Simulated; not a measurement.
Input for Si 10H (hccchchhcc) (a stacking that need not occur in nature):

Input:
```yaml
crystal:
  lattice:
    - [3.867874096, -0.000000027, 0.000000019]
    - [-1.933937022, 3.34967724, 0.000000007]
    - [0.000000158, 0.000000158, 31.581059447]
  atoms:
    - { symbol: Si, position: [0.0, 0.0, 0.0] }
    - { symbol: Si, position: [0.0, 0.0, 0.075] }
    - { symbol: Si, position: [0.6666667, 1.3333333, 0.1] }
    - { symbol: Si, position: [0.6666667, 1.3333333, 0.175] }
    - { symbol: Si, position: [0.3333333, 0.6666667, 0.2] }
    - { symbol: Si, position: [0.3333333, 0.6666667, 0.275] }
    - { symbol: Si, position: [0.0, 0.0, 0.3] }
    - { symbol: Si, position: [0.0, 0.0, 0.375] }
    - { symbol: Si, position: [0.6666667, 1.3333333, 0.4] }
    - { symbol: Si, position: [0.6666667, 1.3333333, 0.475] }
    - { symbol: Si, position: [0.0, 0.0, 0.5] }
    - { symbol: Si, position: [0.0, 0.0, 0.575] }
    - { symbol: Si, position: [0.3333333, 0.6666667, 0.6] }
    - { symbol: Si, position: [0.3333333, 0.6666667, 0.675] }
    - { symbol: Si, position: [0.0, 0.0, 0.7] }
    - { symbol: Si, position: [0.0, 0.0, 0.775] }
    - { symbol: Si, position: [0.3333333, 0.6666667, 0.8] }
    - { symbol: Si, position: [0.3333333, 0.6666667, 0.875] }
    - { symbol: Si, position: [0.6666667, 1.3333333, 0.9] }
    - { symbol: Si, position: [0.6666667, 1.3333333, 0.975] }
basis:
  ecutwfc: 420
  ecutrho_ratio: 4
  xc_grid: 2
kpoints:
  mp_grid: { grid: [9, 9, 2] }
hamiltonian:
  xc: pbe
  dispersion: none
  pseudopotentials: { kind: paw }
scf:
  n_extra_bands: 10
  occupations: { method: fermi_dirac, width: 0.01 }
output:
  forces: true
  stress: true
  eigenstates:
    kpoints:
      - [0, 0, 0]
      - [0.5, 0, 0]
      - [0.5, 0, 0.5]
    e_range: [-4.0, 6.0]
    localisation: true
relax:
  f_tol: 0.01
  max_steps: 60
  cell: { stress_tol: 0.03 }
```

Computed with PBE (plane waves to 420 eV, PAW). Scalar-relativistic, without spin–orbit coupling. Its k-point mesh 9×9×2, Fermi–Dirac width 0.01 eV.

Q: What does the end of the output print (band table and long remarks left out, numbers rounded to eight decimals)?

A: 
```
SCF converged after 6 iterations
Free energy (F): -12716.134066 eV
Harris-Foulkes:  -12716.134066 eV  (|F-HF|=1.09e-11)
Internal energy: -12716.134066 eV  (E = F + TS)
E sigma→0 (E₀):  -12716.134066 eV
Fermi energy:    6.397042 eV
--- Per-component energies (eV) ---
  E_band       = 80.538489
  E_kinetic    = 801.519743
  E_local      = -563.190818  (includes V_loc(G=0)·N_el)
  E_nonlocal   = 517.399778
  E_hartree    = 152.834162
  E_xc         = -1101.260928
  E_vxc        = -931.606129  (∫ρ·V_xc dr)
  E_paw        = -10255.315933  (= ΣΔE_a)
  E_vpaw       = -49.252550  (= ΣTr[D̂ρ^β])
  E_aug_tail   = 0.000125  (compensation charges beyond the density's cutoff)
  E_ewald      = -2268.120195
  E_smearing   = 0.000000  (= −TS)
  E_closure    = 0.000000  (closes the sum)
  Σ components = -12716.134066   (vs F -12716.134066, Δ=0.00e0)
--- Forces (eV/Å), atoms counted from 1 ---
  atom   1  Si     0.00000000     0.00000000     0.00061009
  atom   2  Si    0.00000000    0.00000000    -0.00064043
  atom   3  Si    0.00000000    0.00000000    -0.00003630
  atom   4  Si     0.00000000     0.00000000     0.00055479
  atom   5  Si    0.00000000    0.00000000    -0.00028311
  atom   6  Si     0.00000000     0.00000000     0.00027429
  atom   7  Si    0.00000000    0.00000000    -0.00053815
  atom   8  Si     0.00000000     0.00000000     0.00002788
  atom   9  Si     0.00000000     0.00000000     0.00061803
  atom  10  Si    0.00000000    0.00000000    -0.00048226
  atom  11  Si    0.00000000    0.00000000    -0.00047546
  atom  12  Si     0.00000000     0.00000000     0.00064551
  atom  13  Si    0.00000000    0.00000000    -0.00038120
  atom  14  Si    0.00000000    0.00000000    -0.00022780
  atom  15  Si     0.00000000     0.00000000     0.00028340
  atom  16  Si     0.00000000     0.00000000     0.00019459
  atom  17  Si    0.00000000    0.00000000    -0.00023529
  atom  18  Si     0.00000000     0.00000000     0.00072085
  atom  19  Si    0.00000000    0.00000000    -0.00067662
  atom  20  Si     0.00000000     0.00000000     0.00004718
  max |Σ_I F_I| component: 3.56e-8 eV/Å
--- Stress (GPa, compression-positive) ---
       -0.000141       0.000000       0.000000
        0.000000      -0.000141       0.000000
        0.000000       0.000000       0.001318
  P = ⅓ Tr σ = 0.0003 GPa (0.003 kbar)
--- Relaxed structure (4 steps of the walk, 4 accepted, 1 SCFs on fresh bases) ---
  F+E_penalty+E_count = -12716.13406598 eV   max|allowed force component| = 7.209e-4 eV/Å   (the final SCF, on the basis selected at the relaxed cell)
  cell:  # Å, volume = 408.8534 Å³
    - [3.86108800, -2.84610848e-8, 0.0]
    - [-1.93054398, 3.34380031, 0.0]
    - [1.43675936e-9, 1.22160058e-9, 31.66777736]
  atoms:
    - { symbol: Si, position: [0.0, 0.0, -4.89389921e-5] }
    - { symbol: Si, position: [0.0, 0.0, 0.07529121] }
    - { symbol: Si, position: [0.66666667, 1.33333333, 0.10035279] }
    - { symbol: Si, position: [0.66666667, 1.33333333, 0.17506936] }
    - { symbol: Si, position: [0.33333333, 0.66666667, 0.20004884] }
    - { symbol: Si, position: [0.33333333, 0.66666667, 0.27482446] }
    - { symbol: Si, position: [0.0, 0.0, 0.29980500] }
    - { symbol: Si, position: [0.0, 0.0, 0.37452350] }
    - { symbol: Si, position: [0.66666667, 1.33333333, 0.39959131] }
    - { symbol: Si, position: [0.66666667, 1.33333333, 0.47492691] }
    - { symbol: Si, position: [0.0, 0.0, 0.49997391] }
    - { symbol: Si, position: [0.0, 0.0, 0.57463981] }
    - { symbol: Si, position: [0.33333333, 0.66666667, 0.59970606] }
    - { symbol: Si, position: [0.33333333, 0.66666667, 0.67497074] }
    - { symbol: Si, position: [0.0, 0.0, 0.70013603] }
    - { symbol: Si, position: [0.0, 0.0, 0.77540770] }
    - { symbol: Si, position: [0.33333333, 0.66666667, 0.80049233] }
    - { symbol: Si, position: [0.33333333, 0.66666667, 0.87521732] }
    - { symbol: Si, position: [0.66666667, 1.33333333, 0.90017964] }
    - { symbol: Si, position: [0.66666667, 1.33333333, 0.97489200] }
```

Cost: about 4 core-minutes (a rough figure).
